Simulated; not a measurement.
A user runs the unnamed code on LiNbO3 (the high-temperature paraelectric phase, R-3c, 10 atoms in the cell) and asks whether the run is sound. The aim is a self-consistent single point with DFT, PBEsol, plane waves, default PAW files made with PBE.

Cell that was meant: a = 5.5336 Å, b = 5.5336 Å, c = 5.5336 Å, α = 57.05°, β = 57.05°, γ = 57.05°.

Part of the input:

Unnamed-code input:
```yaml
    - { symbol: O, position: [0.85755000, 0.64245000, 0.25000000] }
    - { symbol: O, position: [0.25000000, 0.85755000, 0.64245000] }
    - { symbol: O, position: [0.64245000, 0.25000000, 0.85755000] }
total_charge: 1.0
kpoints:
  mp_grid:
    grid: [8, 8, 8]
```

Output (repeated stretches shortened):

```
WARN basis.ecutwfc = 420 eV, the default
WARN dft: RAYON_NUM_THREADS=1 ignored (pool sized by the plan → 1); use --threads N
   [... lines left out ...]
PAW frozen core: O, regenerated for the run's functional, and the local potential with it
Initial density: superposition of atomic densities (neutral atoms scaled as one to the charged cell's electrons …
Initial wavefunctions: pseudopotential atomic-orbital guess
Eigensolver: davidson
Functional: x = pbesol(κ = 0.804, μ = 0.12345679012345678), c = pbesol(β = 0.046)
SCF iter   1: F=—  HF=-12779.330126 eV  |F-HF|=—  |Δ(HF+E_count)|=         —  Δρ=2.72e-2  dr2=1.26e0  ethr=1.77e-3  ⟨swp⟩=6.0  Hψ=10704  notcnv=0
all-band conjugate gradients solve this SCF's bands
preconditioner: auto → LDOS
SCF iter   2: F=—  HF=-12779.317561 eV  |F-HF|=—  |Δ(HF+E_count)|=   1.26e-2  S|Δr|=    0.00e0  Δρ=2.90e-2  dr2=1.23e0  ethr=1.77e-3  ⟨swp⟩=3.0  Hψ=5940  notcnv=0  defer=210
   [... lines left out ...]
SCF iter   5: F=—  HF=-12779.014338 eV  |F-HF|=—  |Δ(HF+E_count)|=   6.48e-7  S|Δr|=    0.00e0  Δρ=2.67e-4  dr2=6.70e-5  ethr=1.05e-6  ⟨swp⟩=2.0  Hψ=3253  notcnv=0  defer=207
SCF iter   6: F=—  HF=-12779.014353 eV  |F-HF|=—  |Δ(HF+E_count)|=   1.42e-5  S|Δr|=    0.00e0  Δρ=5.59e-5  dr2=3.11e-6  ethr=1.00e-7  ⟨swp⟩=2.0  Hψ=3458  notcnv=0  defer=207
SCF iter   7: F=-12779.014353 eV  HF=-12779.014353 eV  |F-HF|=2.25e-8  |Δ(HF+E_count)|=   8.22e-8  S|Δr|=    0.00e0  Δρ=7.35e-6  dr2=4.78e-8  ethr=1.49e-10  ⟨swp⟩=9.2  Hψ=12313  notcnv=0
SCF 1 converged in 7 iterations: F = -12779.014353 eV  dr2 = 4.78e-8
Stability not checked (fill_not_monotonic)
Free energy (F): -12779.014353 eV
Internal energy: -12779.016557 eV  (E = F + TS)
E sigma→0 (E₀):  -12779.015087 eV
Entropy (-TS):   0.002205 eV (0.220 meV/atom)
Fermi energy:    6.366936 eV
--- Forces (eV/Å), atoms counted from 1 ---
  atom   1  Li    -0.00000000     0.00000000     0.00000000
  atom   2  Li     0.00000000     0.00000000    -0.00000000
  atom   3  Nb     0.00000000    -0.00000000     0.00000000
   [... lines left out ...]
  atom  10  O      0.07864051     0.13620936    -0.00000000
--- Stress (GPa, compression-positive) ---
        0.051504      -0.000000       0.000000
       -0.000000       0.051504       0.000000
        0.000000       0.000000       0.261444
  P = ⅓ Tr σ = 0.1215 GPa (1.215 kbar)
  The stress holds the Pulay correction. Without it, at fixed plane waves, as pw.x and ABINIT print it: P = -0.5573 GPa
```

**Question.** Can these results be used? Check the input.

**Answer.** The run is not sound. The fault is an unintended net charge. A charged periodic cell changes the electron count and is neutralised by a uniform background, so energy, forces and pressure belong to another system. To fix it, remove the charge. The run converged in 7 iterations without an error; against the sound input the pressure goes from -6.47 to 0.12 GPa, the largest force goes from 0.064 to 0.157 eV/Å and no clean gap remains on the mesh (levels overlap or are partly filled), against 2.45 eV before.

The sound input it was made from differs as follows (other fixes are possible):
```diff
-total_charge: 1.0
```

With that input, the run converged in 7 iterations: free energy E − TS (on the zero of these files) -12772.4723 eV; top of the valence band (on the code's own zero) 6.75 eV; gap on the k-point mesh 2.45 eV; pressure -6.47 GPa; largest force (vector length) 0.064 eV/Å (DFT, PBEsol, plane waves, default PAW files made with PBE).

On the sound input: the starting cell was measured at 1450 K and is used without a prior relaxation at this level. It holds the thermal expansion of that temperature, so a static calculation gives a clearly negative pressure, about -6 GPa. At room temperature LiNbO3 is ferroelectric (R3c), and these values are not those of that phase. The unnamed code's pressure includes its estimate of the finite-basis (Pulay) stress. Without the estimate this run gives -7.14 GPa. The shifted mesh does not hold Γ, so a gap read on it misses any band edge there.
